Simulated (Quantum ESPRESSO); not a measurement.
Input and output of a self-consistent single point for BaZn (Pm-3m, 2 atoms in the cell) (Quantum ESPRESSO)

Level of theory: LDA (PZ), GBRV 1.5 ultrasoft (LDA) pseudopotentials (plane waves; Quantum ESPRESSO).

This input was run:

```fortran
&CONTROL
    calculation = 'scf',
    prefix = 'BaZn',
    outdir = './tmp/',
    pseudo_dir = './',
    tprnfor = .true.,
    tstress = .true.,
/
&SYSTEM
    ibrav = 0,
    nat = 2,
    ntyp = 2,
    ecutwfc = 50,
    ecutrho = 250,
    occupations = 'smearing',
    smearing = 'fermi-dirac',
    degauss = 0.0073499,
/
&ELECTRONS
    conv_thr = 1.0e-11,
    mixing_beta = 0.4,
/
ATOMIC_SPECIES
Ba   137.3270  ba_lda_v1.uspp.F.UPF
Zn    65.3800  zn_lda_v1.uspp.F.UPF
ATOMIC_POSITIONS {crystal}
Ba    0.0000000000    0.0000000000    0.0000000000
Zn    0.5000000000    0.5000000000    0.5000000000
K_POINTS {automatic}
7 7 7  0 0 0
CELL_PARAMETERS {angstrom}
   4.1241890000     0.0000000000     0.0000000000
   0.0000000000     4.1241890000     0.0000000000
   0.0000000000     0.0000000000     4.1241890000
```

The program printed (abridged):

```
     Message from routine setup:
     using ibrav=0 with symmetry is DISCOURAGED, use correct ibrav instead
     G-vector sticks info
     --------------------
     sticks:   dense  smooth     PW     G-vecs:    dense   smooth      PW
     Sum        1201     973    293                31463    22647    3695

     bravais-lattice index     =            0
     lattice parameter (alat)  =       7.7936  a.u.
     unit-cell volume          =     473.3826 (a.u.)^3
     number of atoms/cell      =            2
     number of atomic types    =            2
     number of electrons       =        30.00
     number of Kohn-Sham states=           19
     kinetic-energy cutoff     =      50.0000  Ry
     charge density cutoff     =     250.0000  Ry
     scf convergence threshold =      1.0E-11
     mixing beta               =       0.4000
     number of iterations used =            8  plain     mixing
     Exchange-correlation= SLA  PZ   NOGX NOGC
                           (   1   1   0   0   0   0   0)

     crystal axes: (cart. coord. in units of alat)
               a(1) = (   1.000000   0.000000   0.000000 )
               a(2) = (   0.000000   1.000000   0.000000 )
               a(3) = (   0.000000   0.000000   1.000000 )

     reciprocal axes: (cart. coord. in units 2 pi/alat)
               b(1) = (  1.000000  0.000000  0.000000 )
               b(2) = (  0.000000  1.000000  0.000000 )
               b(3) = (  0.000000  0.000000  1.000000 )

     ./ba_lda_v1.uspp.F.UPF
     Pseudo is Ultrasoft + core correction, Zval = 10.0
     Using radial grid of  907 points,  7 beta functions with:
     Q(r) pseudized with  6 coefficients,  rinner =    1.700   1.700   1.700
                                                       1.700   1.700   1.700
                                                       1.700

     ./zn_lda_v1.uspp.F.UPF
     Pseudo is Ultrasoft, Zval = 20.0
     Using radial grid of  943 points,  6 beta functions with:
     Q(r) pseudized with  8 coefficients,  rinner =    1.100   1.100   1.100
                                                       1.100   1.100

     atomic species   valence    mass     pseudopotential
     Ba               10.00   137.32700     Ba( 1.00)
     Zn               20.00    65.38000     Zn( 1.00)

     48 Sym. Ops., with inversion, found

   Cartesian axes

     site n.     atom                  positions (alat units)
         1        Ba     tau(   1) = (   0.0000000   0.0000000   0.0000000  )
         2        Zn     tau(   2) = (   0.5000000   0.5000000   0.5000000  )

     number of k points=    20  Fermi-Dirac smearing, width (Ry)=  0.0073
                       cart. coord. in units 2pi/alat
        k(    1) = (   0.0000000   0.0000000   0.0000000), wk =   0.0058309
        k(    2) = (   0.0000000   0.0000000   0.1428571), wk =   0.0349854
        k(    3) = (   0.0000000   0.0000000   0.2857143), wk =   0.0349854
   [... 17 lines left out ...]

     Dense  grid:    31463 G-vectors     FFT dimensions: (  40,  40,  40)

     Smooth grid:    22647 G-vectors     FFT dimensions: (  36,  36,  36)

     Initial potential from superposition of free atoms

     starting charge      29.9872, renormalised to      30.0000

     negative rho (up, down):  9.767E-02 0.000E+00

     Self-consistent Calculation

     iteration #  1     ecut=    50.00 Ry     beta= 0.40
     Davidson diagonalization with overlap
     ethr =  1.00E-02,  avg # of iterations =  2.2

     Threshold (ethr) on eigenvalues was too large:
     Diagonalizing with lowered threshold

     Davidson diagonalization with overlap
     ethr =  1.57E-04,  avg # of iterations =  3.2

     negative rho (up, down):  9.412E-02 0.000E+00

     total energy              =    -531.58951659 Ry
     estimated scf accuracy    <       0.04579661 Ry

     iteration #  2     ecut=    50.00 Ry     beta= 0.40
     Davidson diagonalization with overlap
     ethr =  1.53E-04,  avg # of iterations =  2.4

     negative rho (up, down):  9.265E-02 0.000E+00

     total energy              =    -531.60321453 Ry
     estimated scf accuracy    <       0.00938985 Ry

     iteration #  3     ecut=    50.00 Ry     beta= 0.40
     Davidson diagonalization with overlap
     ethr =  3.13E-05,  avg # of iterations =  2.4

     negative rho (up, down):  9.015E-02 0.000E+00

     total energy              =    -531.60409339 Ry
     estimated scf accuracy    <       0.00081638 Ry

   [... 7 blocks of this kind left out ...]

     iteration # 11     ecut=    50.00 Ry     beta= 0.40
     Davidson diagonalization with overlap
     ethr =  2.58E-13,  avg # of iterations =  3.0

     negative rho (up, down):  8.938E-02 0.000E+00

     total energy              =    -531.60425202 Ry
     estimated scf accuracy    <          9.2E-11 Ry

     iteration # 12     ecut=    50.00 Ry     beta= 0.40
     Davidson diagonalization with overlap
     ethr =  2.58E-13,  avg # of iterations =  2.0

     negative rho (up, down):  8.938E-02 0.000E+00

     End of self-consistent calculation

          k = 0.0000 0.0000 0.0000 (  2801 PWs)   bands (ev):

  -117.3989 -72.0166 -72.0166 -72.0166 -20.5594  -5.4829  -5.4829  -5.4829
     0.7808   0.7808   0.8389   0.8389   0.8389   2.5097   8.3399   8.3399
    11.2864  11.2864  11.2864

          k = 0.0000 0.0000 0.1429 (  2849 PWs)   bands (ev):

  -117.3990 -72.0167 -72.0167 -72.0167 -20.5522  -5.6018  -5.4731  -5.4731
     0.7836   0.7959   0.8390   0.8390   0.8399   2.7566   8.2808   8.4261
    10.7075  10.7075  10.7382

   [... 18 blocks of this kind left out ...]

     the Fermi energy is     7.7725 ev

!    total energy              =    -531.60425202 Ry
     estimated scf accuracy    <          7.6E-12 Ry
     smearing contrib. (-TS)   =      -0.00398173 Ry
     internal energy E=F+TS    =    -531.60027029 Ry

     The total energy is F=E-TS. E is the sum of the following terms:
     one-electron contribution =    -491.66729532 Ry
     hartree contribution      =     252.34354816 Ry
     xc contribution           =     -69.09007861 Ry
     ewald contribution        =    -223.18644452 Ry

     convergence has been achieved in  12 iterations

     negative rho (up, down):  8.938E-02 0.000E+00

     Forces acting on atoms (cartesian axes, Ry/au):

     atom    1 type  1   force =     0.00000000    0.00000000    0.00000000
     atom    2 type  2   force =     0.00000000    0.00000000    0.00000000

     Total force =     0.000000     Total SCF correction =     0.000000

     negative rho (up, down):  8.938E-02 0.000E+00
          total   stress  (Ry/bohr**3)                   (kbar)     P=      -31.56
  -0.00021456   0.00000000   0.00000000          -31.56        0.00        0.00
   0.00000000  -0.00021456   0.00000000            0.00      -31.56        0.00
   0.00000000   0.00000000  -0.00021456            0.00        0.00      -31.56

   JOB DONE.
```

The run converged in 12 iterations.

The starting cell comes from a database of computed structures (which also holds hypothetical and non-ambient phases and stackings), without a prior relaxation at this level. Its lattice was rescaled by a random factor within 2.5 % of one. With a pressure of about -3 GPa the cell is away from its equilibrium volume at this level.

Cost on one core of a shared machine: roughly 30 s.
